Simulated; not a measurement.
# Gaps and masses across 10 crystals of space group Pm-3m

All by PBEsol, rigid bands run with an electronic-structure code; geometry: cell and atoms relaxed with PBEsol.

```
Crystal      volume per atom (Å³)  band gap  electron conductivity mass  hole conductivity mass  E_g(mₑ/m* − 1)
-----------  --------------------  --------  --------------------------  ----------------------  --------------
Ca$_{3}$PN                   20.3   0.70 eV                     0.37 mₑ                 0.38 mₑ               -
CsCdCl3                      28.2   1.68 eV                     0.25 mₑ                 0.79 mₑ          5.1 eV
SrTiO3                       11.8   1.85 eV                     0.62 mₑ                 1.81 mₑ               -
CaTiO$_{3}$                  11.3   1.89 eV                     0.61 mₑ                 1.82 mₑ               -
KMgH3                        12.6   2.36 eV                     0.36 mₑ                 0.68 mₑ          4.2 eV
BaZrO3                       14.6   3.17 eV                     0.53 mₑ                 1.99 mₑ               -
SrZrO₃                       14.1   3.31 eV                     0.53 mₑ                 1.95 mₑ               -
KZnF3                        13.3   3.71 eV                     0.45 mₑ                 1.27 mₑ          4.6 eV
SrHfO$_{3}$                  13.8   3.72 eV                     0.50 mₑ                  2.1 mₑ               -
KMgF$_{3}$                   12.7   7.12 eV                     0.52 mₑ                  3.8 mₑ               -
```

The last column is given only where the electrons sit in one nearly round valley (density-of-states mass close to the conductivity mass). KMgF3 has such a valley too (0.53 against 0.52 mₑ), but its value is left out.

Task: Does the electron mass follow the gap, and the gap the size of the cell?

Result: The mass follows the gap weakly at most (rank correlation 0.15), and the gap follows the volume per atom weakly at most (-0.21). Rows with a single round band at the conduction edge are mixed here with rows where it isn't so simple, such as the oxides, where three d bands meet at the edge. Lightest electrons: CsCdCl$_{3}$ (Pm-3m); heaviest: SrTiO₃ (Pm-3m).

Masses are for dilute carriers at 300 K, harmonic means over directions unless an axis is named. Spin-orbit coupling is left out.

CaTiO3 (Pm-3m), SrZrO3 (Pm-3m), SrHfO3 (Pm-3m): a high-temperature phase held by its symmetry. Formula and space group known from diffraction (Crystallography Open Database), not checked to be the room-temperature form: Ca3PN (Pm-3m), CsCdCl3 (Pm-3m), KMgF3 (Pm-3m), KMgH3 (Pm-3m), KZnF3 (Pm-3m). The missing spin-orbit coupling matters most for SrHfO3 (Pm-3m).
